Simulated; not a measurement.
Functionals compared on the (111) surface of NbP in its 1x1 cell (cut with top plane Nb + P, bottom plane Nb + P), outermost plane spacing 0.19 Å in the ideal cut, in the program (plane waves, PAW). The structure was relaxed with PBE; the other rows are single points on it. Cutoff 420 eV (500 eV for r2SCAN).

Set-up: 40 atoms, Nb20P20, 11.2 Å thick at the start; mesh 8x4x1; 0.1 eV smearing; dipole correction on; all atoms relaxed; no symmetry held; no spin, no spin-orbit, no U. These notes are the PBE run's.

```csv
functional,work function of the top face (eV),rough cost of the single point
PBE,4.21,–
LDA,4.51,very roughly 13 core-minutes
PBEsol,[?],very roughly 14 core-minutes
RPBE,4.08,about 17 core-minutes (a rough figure)
r2SCAN,4.21,very roughly 30 core-minutes
```

Task: Some entries are withheld; supply them.

Result: 
- PBEsol, work function of the top face (eV): 4.30

The program is an electronic-structure code.
